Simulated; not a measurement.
A set of cells, compared by their work function (top / bottom face where they differ).

Cell A: a sheet of composition Tl2 laid out as a (0001) plane of Tl (hcp, P6₃/mmc), 2 atoms, hexagonal cell of 3.59 Å (11.2 Å²), symmetry P-3m1, 2.9 Å thick under 16 Å of vacuum, in-plane vectors held at the crystal's; planes from bottom to top: Tl × 2; all atoms within 0.5 Å of the crystal's sites, so no reconstruction; a model cell; spin state with PBE: run without spin, k-point mesh 15×15×1.
```
Tl
1.0
    3.58838     0.00000     0.00000
    1.79419     3.10763     0.00000
    0.00000     0.00000    18.79236
Tl
2
Cartesian
  3.58838   2.07175   7.92442
  0.00000   0.00000  10.86794
```

Cell B: a slab of Tl (hcp, P6₃/mmc) cut along (0001), 4 atoms, hexagonal cell of 3.59 Å (11.2 Å²), symmetry P-3m1, 8.2 Å thick under 16 Å of vacuum, in-plane vectors held at the crystal's; planes from bottom to top: Tl × 4; all atoms within 0.5 Å of the crystal's sites, so no reconstruction; spin state with PBE: run without spin, k-point mesh 15×15×1.
```yaml
crystal:
  lattice:
    - [3.58838, 0.00000, 0.00000]
    - [1.79419, 3.10763, 0.00000]
    - [0.00000, 0.00000, 24.37708]
  atoms:
    - { symbol: Tl, position: [0.66667, 0.66667, 0.33153] }
    - { symbol: Tl, position: [0.00000, 0.00000, 0.44544] }
    - { symbol: Tl, position: [0.66667, 0.66667, 0.55456] }
    - { symbol: Tl, position: [0.00000, 0.00000, 0.66847] }
```

Cell C: a slab of Tl (hcp, P6₃/mmc) cut along (0001), 8 atoms, hexagonal cell of 3.59 Å (11.2 Å²), symmetry P-3m1, 19.5 Å thick under 16 Å of vacuum, in-plane vectors held at the crystal's; planes from bottom to top: Tl × 8; all atoms within 0.5 Å of the crystal's sites, so no reconstruction; spin state with PBE: run without spin, k-point mesh 15×15×1.
```
Tl
1.0
    3.58838     0.00000     0.00000
    1.79419     3.10763     0.00000
    0.00000     0.00000    35.54653
Tl
8
Cartesian
  3.58838   2.07175   8.00530
  0.00000   0.00000  10.81331
  3.58838   2.07175  13.55240
  0.00000   0.00000  16.35654
  3.58838   2.07175  19.18999
  0.00000   0.00000  21.99413
  3.58838   2.07175  24.73322
  0.00000   0.00000  27.54123
```

Cell D: a slab of Tl (hcp, P6₃/mmc) cut along (0001), 16 atoms, hexagonal cell of 3.59 Å (11.2 Å²), symmetry P-3m1, 42.1 Å thick under 16 Å of vacuum, in-plane vectors held at the crystal's; planes from bottom to top: Tl × 16; all atoms within 0.5 Å of the crystal's sites, so no reconstruction; spin state with PBE: run without spin, k-point mesh 15×15×1.
```
CELL_PARAMETERS angstrom
      3.58838     0.00000     0.00000
      1.79419     3.10763     0.00000
      0.00000     0.00000    57.88542
ATOMIC_POSITIONS crystal
  Tl 0.66667 0.66667 0.13622
  Tl 0.00000 0.00000 0.18494
  Tl 0.66667 0.66667 0.23246
  Tl 0.00000 0.00000 0.28109
  Tl 0.66667 0.66667 0.32999
  Tl 0.00000 0.00000 0.37860
  Tl 0.66667 0.66667 0.42704
  Tl 0.00000 0.00000 0.47566
  Tl 0.66667 0.66667 0.52434
  Tl 0.00000 0.00000 0.57296
  Tl 0.66667 0.66667 0.62140
  Tl 0.00000 0.00000 0.67001
  Tl 0.66667 0.66667 0.71891
  Tl 0.00000 0.00000 0.76754
  Tl 0.66667 0.66667 0.81506
  Tl 0.00000 0.00000 0.86378
```

All numbers come from an electronic-structure code, plane waves with PAW, the program's default PAW set, cutoff 420 eV. The structures are at rest with PBE, within the held lattices. Neutral cells; Fermi-Dirac smearing of at most 0.10 eV in the solids, energies taken to zero width. No structure search was made; lower ones may exist. The runs are scalar-relativistic, without spin-orbit coupling. Values are for these cell sizes. A dispersion term ran beside these levels; it doesn't touch the electrons. Vacuum level less Fermi level; the slabs are metallic.

Q: What does PBE give for the work function (top / bottom face where they differ) of each cell (eV)?

A: 
```
cell   PBE
----  ----
A     3.74
B     3.42
C     3.52
D     3.56
```

With PBE the top face's value is lowest for B and highest for A.
